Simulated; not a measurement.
A 85-atom cell of O on the N site + 1 H in beta Si3N4, charge +2, off equilibrium (a step of a relaxation). All values below come from PBE, PAW (plane waves to 420 eV). 2×2×2 shifted k-points, no spin polarisation. The relaxation began from host sites, with small random moves. Other starts of this defect can end lower.

```
85
Lattice="7.664 0.000 0.000 0.000 13.274 0.000 0.000 0.000 8.780" Properties=species:S:1:pos:R:3 pbc="T T T"
Si     0.174     2.720     0.696
Si     1.351     5.499     0.693
Si     1.609     8.179     2.193
Si     2.226    11.737     0.723
Si     2.440     1.168     2.190
Si     3.654     3.912     2.158
Si     4.042     9.325     0.730
Si     5.230    12.114     0.728
Si     5.389     1.536     2.231
Si     6.081     5.148     0.764
Si     6.286     7.760     2.150
Si     7.456    10.578     2.200
O     -0.018     4.372     0.754
N      0.005     8.852     2.201
N      1.080     2.217     2.209
N      1.374    11.289     2.194
N      1.411     6.440     2.254
N      2.411     0.207     0.723
N      2.450     8.631     0.736
N      2.828     4.411     0.691
N      3.827     2.220     2.194
N      3.838    11.062     0.738
N      4.865     8.834     2.192
N      5.219     4.612     2.150
N      5.254    13.065     2.203
N      6.214     6.801     0.698
N      6.283     1.928     0.717
N      6.638    11.083     0.723
Si     0.225     2.638     3.646
Si     1.430     5.474     3.613
Si     1.607     8.166     5.129
Si     2.232    11.737     3.665
Si     2.446     1.158     5.115
Si     3.617     3.943     5.113
Si     4.043     9.332     3.650
Si     5.214    12.109     3.661
Si     5.441     1.537     5.129
Si     6.072     5.123     3.713
Si     6.281     7.802     5.119
Si     7.453    10.581     5.129
N      0.011     4.479     3.680
N     -0.008     8.846     5.118
N      1.022     2.196     5.123
N      1.379    11.295     5.117
N      1.418     6.441     5.125
N      2.412     0.203     3.649
N      2.458     8.621     3.659
N      2.795     4.446     3.659
N      3.832     2.216     5.130
N      3.828    11.065     3.651
N      4.861     8.835     5.118
N      5.218     4.660     5.122
N      5.245    13.068     5.126
N      6.247     6.834     3.658
N      6.278     1.986     3.650
N      6.642    11.079     3.656
Si     0.240     2.701     6.531
Si     1.362     5.507     6.543
Si     1.603     8.175     8.056
Si     2.223    11.742     6.593
Si     2.438     1.169     8.045
Si     3.616     3.995     8.022
Si     4.054     9.335     6.589
Si     5.226    12.113     6.593
Si     5.381     1.512     8.045
Si     6.053     5.112     6.526
Si     6.223     7.826     8.063
Si     7.446    10.570     8.050
N     -0.001     4.420     6.645
N     -0.009     8.850     8.050
N      1.062     2.235     8.070
N      1.391    11.285     8.049
N      1.399     6.377     8.040
N      2.416     0.198     6.587
N      2.444     8.630     6.584
N      2.798     4.448     6.592
N      3.829     2.209     8.040
N      3.831    11.059     6.576
N      4.851     8.826     8.048
N      5.274     4.651     8.045
N      5.255    13.077     8.052
N      6.239     6.849     6.586
N      6.286     1.989     6.578
N      6.628    11.089     6.586
H      0.447     1.271     0.718
```

Question: Which atoms (counted from 1) feel the largest forces, and how much energy is released by the end of this relaxation?

Answer: 
| atom | Fx | Fy | Fz | size (eV/Å) |
|---|---|---|---|---|
| Si10 | -3.52 | -1.08 | -1.51 | 3.98 |
| Si2 | 3.38 | 0.57 | 1.73 | 3.84 |
| N17 | -0.37 | -0.60 | -3.55 | 3.62 |
| H85 | 0.02 | -3.51 | -0.10 | 3.51 |
| N20 | -2.36 | 1.17 | 1.16 | 2.88 |
| Si29 | -1.17 | 2.17 | 1.38 | 2.82 |
Relaxation lowers the energy by 5.12 eV.
